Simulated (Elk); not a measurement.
Short convergence ladders for Ge (Imma, 2 atoms in the cell)

```
CELL_PARAMETERS angstrom
     -2.50838     2.66412     1.44413
      2.50838    -2.66412     1.44413
      2.50838     2.66412    -1.44413
ATOMIC_POSITIONS crystal
  Ge 0.20325 0.95325 0.25000
  Ge 0.81406 0.06406 0.75000
```

Base method: PBE, all-electron FP-LAPW, Elk's shipped species files, APW+lo basis with extra local orbitals (Elk).

Base settings: xctype = 20; rgkmax = 7.5; stype = 3; swidth = 0.00367493 Ha; ngridk = 6 6 6; gmaxvr = 16 1/bohr; nxlo = 2; lorbcnd = true; rmtscf = 0.99; lmaxi = 2.

**The k-point mesh at a smearing width of 0.05 eV**

In this ladder: swidth = 0.00183747 Ha.

The second cell is the first with its lattice scaled by 0.98.

Only quantities that move along the ladder and can be compared are tabulated.

| ngridk | free energy less the last step's (meV/atom) | energy of the compressed cell less the first (meV/atom) |
|---|---|---|
| 5 5 5 | 20.60 | 25.49 |
| 6 6 6 | -3.82 | 25.22 |
| 7 7 7 | -15.22 | 15.49 |
| 8 8 8 | -1.26 | 18.17 |
| 10 10 10 | 3.60 | 19.29 |
| 12 12 12 | -1.05 | 19.20 |
| 14 14 14 | 0.66 | 18.81 |
| 17 17 17 | 0.00 | 19.33 |

Coarsest ngridk that holds the free energy within 5 meV/atom of the last step, with all finer ones: 8 8 8; the step before is off by 15 meV/atom.

Coarsest ngridk that holds the energy of the compressed cell less the first within 2 meV/atom of the last step, with all finer ones: 8 8 8; the step before is off by 3.8 meV/atom.

Two neighbours can agree and both be off: 5 5 5 and 6 6 6 differ by 0.26 meV/atom in the energy of the compressed cell less the first, yet lie about 5.9 meV/atom from the last step.

**The width of Fermi-Dirac smearing**

In this ladder: ngridk = 10 10 10.

Narrow widths need finer meshes than wide ones, so the last steps can hold mesh noise.

Only quantities that move along the ladder and can be compared are tabulated; pressure and forces are left out, as mesh noise rules them at narrow widths.

| swidth | free energy less the last step's (meV/atom) | energy extrapolated to zero width less the last step's (meV/atom) |
|---|---|---|
| 0.0367493 Ha | -723.58 | 5.19 |
| 0.0183747 Ha | -172.98 | 2.07 |
| 0.0110248 Ha | -57.12 | 0.22 |
| 0.00734986 Ha | -21.43 | -0.25 |
| 0.00367493 Ha | 0.00 | 0.00 |

Widest swidth that holds the energy extrapolated to zero width within 1 meV/atom of the last step, with all finer ones: 0.0110248 Ha; the step before is off by 2.1 meV/atom.

Widest swidth that holds the free energy within 5 meV/atom: not settled: the last two steps still differ by 21 meV/atom, over half the tolerance, so the ladder does not show it.

The extrapolation to zero width removes most of the smearing's effect on the energy.

**The width of Methfessel-Paxton smearing**

In this ladder: stype = 1; ngridk = 10 10 10.

Narrow widths need finer meshes than wide ones, so the last steps can hold mesh noise.

Only quantities that move along the ladder and can be compared are tabulated; pressure and forces are left out, as mesh noise rules them at narrow widths.

| swidth | total energy (no entropy term) less the last step's (meV/atom) |
|---|---|
| 0.0367493 Ha | -3.18 |
| 0.0183747 Ha | -0.66 |
| 0.0110248 Ha | 0.26 |
| 0.00734986 Ha | 0.22 |
| 0.00367493 Ha | 0.25 |
| 0.00183747 Ha | 0.00 |

Widest swidth that holds the total energy (no entropy term) within 1 meV/atom of the last step, with all finer ones: 0.0183747 Ha; the step before is off by 3.2 meV/atom.

On the base run: the starting cell comes from a database of computed structures (which also holds hypothetical and non-ambient phases and stackings), without a prior relaxation at this level. Its lattice was rescaled by up to half a per cent. One atom was moved a little off its site on purpose. Values depend on the basis (sphere radii, cutoffs, local orbitals), which need not be converged. Without a gap this mesh is coarse (it stands for a supercell whose shortest vector is 17 Å).

Left out of this page: 3 runs of the series outside the window shown, repeating another row's setting, or not comparable.
